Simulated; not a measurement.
Defect migration in rock-salt TaC: interstitial Cu, neutral cell. The step: several atoms move together, Cu the farthest; the atom moves 2.24 Å along (0.50, 0.00, 0.00) of the unit cell; the moving atom starts with neighbours 4 C at 1.96; 4 Ta at 2.29 Å and ends with 4 C at 1.96; 4 Ta at 2.29 Å. DFT values are from the program (plane-wave PAW, 420 eV unless said) in a cell of 64 host sites, spin-restricted, static, with no finite-size correction. Sites that were not tried may lie lower. For the PBE band: the saddle point's order was not checked, and it lies on a symmetry element of the cell, where a band can be held.

```csv
Level,Forward barrier (eV),Cost of the band or of the saddle's single point
"CHGNet universal potential (has no charge state), its own band",0.99,-
"PBE, a 3×3×3 k-point mesh shifted by half a step, band relaxed",2.64,very roughly 3 core-hours
"PBE, a 4×4×4 k-point mesh shifted by half a step, same geometries",2.67,very roughly 18 core-minutes
"r2SCAN at 500 eV, a 3×3×3 k-point mesh shifted by half a step, same geometries",2.61,about 14 core-minutes (a rough figure)
```

The program is a code for electronic structure.
